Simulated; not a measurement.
Starting geometry of a relaxation of a model of amorphous Si₄₅O₁₈N₄₈, as a machine-learned potential (CHGNet) left it. It is a model cell: composition and starting density were chosen by hand, and all elements were melted together.

```
N16O6Si15
1.0
   11.23545     0.00000     0.00000
    0.00000    11.23545     0.00000
    0.00000     0.00000    11.23545
Si O N
45 18 48
Direct
  0.65129   0.88895   0.53324
  0.23288   0.58489   0.79362
  0.81230   0.52311   0.57516
  0.96769   0.16338   0.46175
  0.44136   0.70939   0.87765
  0.69620   0.20602   0.98804
  0.44838   0.88796   0.23796
  0.74993   0.18254   0.32081
  0.99705   0.71478   0.49245
  0.78820   0.33417   0.78044
  0.90673   0.75705   0.83577
  0.71361   0.97797   0.14839
  0.98847   0.22395   0.93809
  0.94469   0.94185   0.61000
  0.91453   0.39338   0.36612
  0.94084   0.83427   0.10894
  0.72650   0.44267   0.03872
  0.96397   0.08491   0.19446
  0.56470   0.70101   0.38025
  0.24076   0.39154   0.66927
  0.92454   0.55894   0.16504
  0.29519   0.96059   0.01609
  0.72971   0.48072   0.29956
  0.58965   0.15119   0.76255
  0.04284   0.94470   0.87444
  0.29746   0.35068   0.19108
  0.68451   0.59439   0.80427
  0.52145   0.49022   0.42530
  0.33976   0.31400   0.42550
  0.33496   0.14438   0.63155
  0.03552   0.51237   0.92558
  0.73076   0.10939   0.57487
  0.56040   0.65591   0.63599
  0.35822   0.16783   0.03667
  0.26197   0.88018   0.76546
  0.63510   0.84823   0.79094
  0.18139   0.93573   0.21288
  0.11744   0.11889   0.70225
  0.55663   0.98432   0.94111
  0.23677   0.36711   0.92350
  0.11522   0.69935   0.26650
  0.54185   0.28669   0.22372
  0.98805   0.53195   0.69625
  0.26376   0.58626   0.05282
  0.50091   0.09337   0.41622
  0.79163   0.97261   0.61213
  0.98829   0.17901   0.08010
  0.38722   0.64929   0.00241
  0.79808   0.85883   0.13229
  0.59277   0.23133   0.88530
  0.45548   0.16506   0.71046
  0.31982   0.40201   0.54538
  0.30193   0.23823   0.92325
  0.07941   0.64135   0.39629
  0.01418   0.11977   0.32948
  0.58058   0.92463   0.18370
  0.45903   0.75404   0.29277
  0.16740   0.82861   0.30920
  0.43090   0.98574   0.34610
  0.95059   0.49292   0.03896
  0.99136   0.31025   0.45688
  0.98750   0.46705   0.26179
  0.21509   0.63306   0.18243
  0.70973   0.21711   0.68646
  0.82029   0.50102   0.42572
  0.80825   0.07776   0.22120
  0.87749   0.41671   0.67942
  0.16372   0.59751   0.93563
  0.21138   0.23844   0.66982
  0.13910   0.51393   0.68242
  0.93281   0.61960   0.58750
  0.77138   0.53644   0.15714
  0.81436   0.15134   0.45745
  0.53142   0.83120   0.91024
  0.41496   0.25779   0.14362
  0.53118   0.62124   0.78944
  0.97746   0.85646   0.49640
  0.24785   0.01745   0.68168
  0.04458   0.10518   0.84479
  0.60449   0.56161   0.32092
  0.62025   0.00516   0.80044
  0.78994   0.32984   0.29742
  0.68966   0.56976   0.64944
  0.72484   0.46487   0.88268
  0.01051   0.08839   0.59181
  0.27085   0.43228   0.06410
  0.95875   0.60639   0.82802
  0.59449   0.17147   0.31405
  0.38320   0.17236   0.48477
  0.75165   0.74225   0.82641
  0.97561   0.87526   0.74785
  0.23586   0.32859   0.31964
  0.67112   0.05825   0.02458
  0.42191   0.04240   0.97709
  0.46887   0.37133   0.34832
  0.83309   0.25076   0.90898
  0.07857   0.35620   0.90839
  0.66752   0.79892   0.42000
  0.32166   0.88290   0.14506
  0.02954   0.94792   0.16197
  0.23824   0.08935   0.08779
  0.31442   0.72671   0.77726
  0.21617   0.08160   0.20673
  0.58862   0.80976   0.64974
  0.19831   0.91374   0.90376
  0.98321   0.70093   0.18061
  0.96127   0.83834   0.95818
  0.60168   0.03782   0.52069
  0.65545   0.31523   0.09578
  0.48833   0.62171   0.50366
  0.30457   0.44357   0.80564
```

Calculation: PBE, scalar-relativistic without spin-orbit coupling (plane waves to 420 eV, PAW). Sampling: the zone centre alone; Fermi-Dirac width 0.02 eV; no spin polarisation. The cell may change its volume, not its shape.

Bonds are counted up to Si-Si 2.60 Å, Si-O 2.16 Å, Si-N 2.22 Å, O-O 1.58 Å, O-N 1.64 Å, N-N 1.70 Å. Two cations that share two anions don't count as bonded, nor two that share one unless they lie closer than Si-Si 2.38 Å.

What does the relaxation do?

The energy falls by 28 meV/atom in 24 steps, and the largest force component goes from 2.27 to 0.014 eV/Å. Self-consistency was reached. The volume changes by -3.6 %, to 1367.2 Å³ (the energy change holds a step of up to some meV/atom where a fresh plane-wave basis is taken at the new cell). Stress components of up to 2.4 GPa stay. Mean coordination at one set of cut-offs (metal atoms count anions alone where O, N, F or Cl are present): Si 3.89 to 3.93, O 2.06 to 2.06, N 2.92 to 2.96. A later run seeded with moments lost them.

Which 12 atoms move most, and how (Å, apart from the cell's own change and a common shift)?


```
atom     dx     dy     dz
----  -----  -----  -----
Si18   0.49   0.08   0.03
N95   -0.24   0.09  -0.40
N103  -0.42   0.17  -0.10
Si28   0.14  -0.25   0.15
N101  -0.20   0.07  -0.18
Si26   0.21   0.06   0.14
N65    0.12   0.18  -0.07
O53    0.14   0.10  -0.14
N92   -0.20   0.03  -0.06
O60    0.19   0.00   0.07
Si40   0.15   0.11   0.00
N75   -0.03  -0.18  -0.03
```
